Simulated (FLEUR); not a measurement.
Tetragonal strain at fixed volume: antifluorite Mg2Sn (space group 225) (FLEUR, LDA)

```xyz
3
Lattice="0.0000 3.2484 3.5048 3.2484 0.0000 3.5048 3.2484 3.2484 0.0000" Properties=species:S:1:pos:R:3 pbc="T T T"
Mg     1.6242     1.6242     1.7524
Mg     4.8726     4.8726     5.2571
Sn     0.0000     0.0000     0.0000
```

Method of the run: LDA (Vosko-Wilk-Nusair), all-electron FLAPW (FLEUR), scalar-relativistic valence (FLEUR). Settings: Kmax = 4.56 1/bohr; GmaxXC = 13.7 1/bohr; xcFunctional = vwn; jspins = 1; l_soc = F; mode = hist; fermiSmearingEnergy = 0.00036749 Htr; mesh (inpgen div1-3) = 10 10 10; inpgen gamma flag = true; Gmax = 13.7 1/bohr; numbands = 0; maxIterBroyd = 40; imix = Anderson; alpha = 0.05; precondParam = 0; minDistance = 1e-05 me/bohr^3. The cell above is the first row's. The rows deform the cubic crystal at fixed volume: two cube axes by 1 + δ, the third by (1 + δ)⁻². E is the free energy at the stated smearing above the cubic cell, and y = E/δ². In all rows fractional positions and the k mesh are held.

```csv
δ (%),y (meV/atom per %²)
-2.5,?
-2.0,2.540
-1.5,2.511
-1.0,2.461
1.0,2.351
1.5,2.202
2.0,2.167
2.5,2.140
```

### Question
Fit y against δ with a straight line, and predict the withheld value at δ = -2.5.

### Answer
Means: δ 0.35714, y 2.3389. About the means, the sum of products is -1.8166 and the sum of squares of δ is 19.857; the slope is their ratio. Least squares gives y = 2.3715 - 0.09149·δ. Residuals (row less fit): -0.0145, 0.0023, -0.0020, 0.0710, -0.0323, -0.0215, -0.0028; standard error 0.0368 (degrees of freedom: 5). To second order E = 3(C11 - C12)·V·δ², so the intercept gives, with V = 24.655 Å^3/atom and δ in per cent, C11 - C12 = 2.3715 × 10⁴ × 0.160218 / (3 × 24.655) = 51 GPa. The slope is only a rough measure of the third-order term, since the row at δ = 1.0 lies 0.0710 above the line, far more than any other row is off it; a fourth-order term enters the intercept as a small bias. At the withheld row, y = 2.3715 - 0.09149 × (-2.5) = 2.6002 meV/atom per %². The calculation gives 2.562 meV/atom per %², 0.0382 meV/atom per %² below the prediction (9.1 % of the range of y over all rows, the withheld one included). The row lies outside the fitted rows, so this is an extrapolation. From the scatter of the fitted rows alone, a prediction at this place has a standard error of 0.0459 meV/atom per %², so the miss is 0.8 times that.

Carrying the step between the two nearest rows on in a straight line would have given 2.569, off by 0.007, closer than the fitted line. The reference cell has the volume at which an earlier scan in this program and functional put its minimum by a fit (its basis settings may differ). The runs keep the symmetry of the cell, so they don't test it for distortions. Values depend on the basis (sphere radii, cutoffs, local orbitals), which need not be converged. Cutoffs and mesh are single choices, not tested for convergence of this quantity. The sharp drop of y between δ = 1.0 and 1.5 breaks the otherwise smooth trend. These runs don't show whether it is numerical or comes from the bands, so the last digits of the fit carry no meaning. Strain series were run only where this level's volume lies within 10 % of a first guess from the measured size.
